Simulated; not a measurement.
SnSeS (P3m1, No. 156, 3 atoms in the cell; start mp-1218912) was calculated with dielectric-dependent PBEsol hybrid (PAW).

Run with plane-wave cutoff 460 eV, 9×9×4 k mesh (along the axes of the cell as run), Fermi–Dirac smearing 0.01 eV, exact-exchange fraction 0.094 as found, scalar-relativistic PAW data made under PBE.

Cell (relaxed with PBE-D3(BJ)):

```
SnSSe
1.0
    3.75366     0.00000     0.00000
   -1.87683     3.25077     0.00000
    0.00000     0.00000     5.91162
Sn Se S
1 1 1
Direct
  0.33333   0.66667   0.00819
  0.00000   0.00000   0.73605
  0.66667   0.33333   0.25576
```

Q: Predict the band gap and smallest direct gap on the k points sampled.

A: 
band gap: 1.16 eV
smallest direct gap on the k points sampled: 1.65 eV

Note: cell and atoms aren't relaxed at this level (largest force component 0.35 eV/Å, pressure -1.5 GPa).

Spin–orbit coupling is not included.

The computed numbers hold no vibrational or temperature effects.

Cost on a shared machine: very roughly 14 core-minutes.

A start named mp-… is a Materials Project structure, which need not be a measured phase.
